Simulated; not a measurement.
## Cu2ZnSnS4: transverse stress against strain

Cu2ZnSnS4 (I-4, 20.436 Å³/atom and stress up to 0.01 GPa in the relaxed cell, c along z) under a strain ε along a (axis x), the other axes held. PBE in a plane-wave DFT program (PAW, default set), 420 eV, 9×9×9 Γ-centred mesh, Fermi-Dirac smearing 0.05 eV; ions are relaxed, or left where forces stay under 0.02 eV/Å, within the symmetry of each cell. Stress is positive for a compressed cell.

Here s stands for strain and y for stress zz.

```
strain (%)  stress zz (GPa)
----------  ---------------
-1.50                  0.88
-0.75                  0.43
0.00                   0.00
0.75                  -0.41
1.50                  -0.79
3.00                      ?
```

The 5 complete rows are fitted with a straight line, y against s. Means: s 0, y 0.022. About the means, the sum of products is -3.1350 and the sum of squares of s is 5.6250; the slope is their ratio. Least squares gives y = 0.022 - 0.5573·s. Residuals (row less fit): 0.022, -0.010, -0.022, -0.014, 0.024; standard error 0.025 (degrees of freedom: 3). The slope gives the elastic constant C13 = 56 ± 1 GPa (± standard error of the fit, which holds the terms cut off).

Task: Predict the withheld y at s = 3.00 from the fit, and compare with the calculation.

Result: y = 0.022 - 0.5573 × 3.00 = -1.650 GPa. The calculation gives -1.51 GPa, 0.140 GPa above the prediction (5.9 % of the range of y in the table). The row lies outside the fitted rows, so this is an extrapolation. From the scatter of the fitted rows alone, a prediction at this place has a standard error of 0.041 GPa, so the miss is 3.4 times that.

A polynomial of degree 2 through the 8 other runs of the series gives -1.50 there, so most of the miss is curvature that the fit leaves out. This level leaves no gap over 0.05 eV at strain 0.00, 0.75, 1.50, 3.00 %. The start is a measured cell from the literature; how it stands against other phases or cation orders wasn't checked. Rows are the converged runs of the series near zero and its far end; series whose fitted rows scatter by over a few per cent of the range, as at a crossing or softening among them, aren't shown in this form, nor equations of state whose B0' disagrees with the runs' pressures. Most that stay on the fit to the last digits aren't either.
